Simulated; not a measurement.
An input (PBEsol (PAW, no spin-orbit coupling)):

Input:
```yaml
crystal:
  lattice:
    - [-3.8751012801, 3.8751012801, 2.9177030801]
    - [3.8751012801, -3.8751012801, 2.9177030801]
    - [3.8751012801, 3.8751012801, -2.9177030801]
  atoms:
    - { symbol: Zn, position: [0.75, 0.25, 0.5] }
    - { symbol: Zn, position: [0, 0, 0] }
    - { symbol: Ge, position: [0.25, 0.75, 0.5] }
    - { symbol: Ge, position: [0.5, 0.5, 0] }
    - { symbol: In, position: [0.375, 0.37793809, 0.50293809] }
    - { symbol: In, position: [0.875, 0.87206191, 0.49706191] }
    - { symbol: In, position: [0.62206191, 0.125, 0.99706191] }
    - { symbol: In, position: [0.12793809, 0.625, 0.00293809] }
basis: { ecutwfc: 420, ecutrho_ratio: 4, xc_grid: 2, fft_grid_basis: typed }
kpoints: { mp_grid: { grid: [10, 10, 10] } }
hamiltonian:
  xc: pbesol
  dispersion: none
  pseudopotentials: { kind: paw }
scf: { occupations: { method: fermi_dirac, width: 0.05 }, convergence: { dr2_threshold: 0.0000000008 } }
output: { forces: true, stress: true }
checkpoint: { write: state.ck, write_every: 1000 }
```

**Question.** Which symmetry and how many k-points will the program report, and about how many plane waves at Γ?

**Answer.** Space group I-42d (ITA 122) with 8 operations, k-points 102 of 1000, and 3405 plane waves at Γ.

No phonon test of stability was made. All final runs are without spin polarisation. The cell was made from ZnGeP2 by this change: P → In; the result is a hypothetical phase, not in the database extracts checked. ZnIn2Ge changed shape or symmetry markedly on relaxing and may have left the parent's structure type.
